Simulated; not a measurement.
Here is the system:

End structure of the (10-12) surface of WC-type WN in its 1x1 cell (cut with top plane W, bottom plane N), outermost plane spacing 0.42 Å in the ideal cut:

```xyz
18
Lattice="2.8680 0.0000 0.0000 0.0000 5.7535 0.0000 0.0000 0.0000 26.5000" Properties=species:S:1:pos:R:3 pbc="T T T"
N      0.0000     4.6018     8.2408
W      0.0000     0.7551     8.5573
N      1.4340     2.2296     9.3667
W      1.4340     4.3721     9.6631
N      0.0000     0.0571    10.5508
W      0.0000     2.2031    10.9631
N      1.4340     3.6304    11.7689
W      1.4340     0.0404    12.2039
N      0.0000     1.4517    13.0043
W      0.0000     3.6071    13.4622
N      1.4340     5.0846    14.2890
W      1.4340     1.5121    14.7070
N      0.0000     2.9314    15.5424
W      0.0000     5.0762    15.9322
N      1.4340     0.8037    16.7580
W      1.4340     2.9904    17.2571
N      0.0000     4.3734    17.9417
W      0.0000     0.7212    18.2915
```

Slab: 18 atoms, N9W9, 10.4 Å thick at the start (thin: gaps and levels are the slab's own); k 13x7x1, smearing 0.1 eV, dipole-corrected; all atoms relaxed; start symmetry kept, larger cells not searched; no spin, no spin-orbit, no U.

What is the computed surface energy (mean of two unlike faces) (PBE)?

1.54 J/m^2

What is the computed work function of the top face (PBE)?

4.66 eV
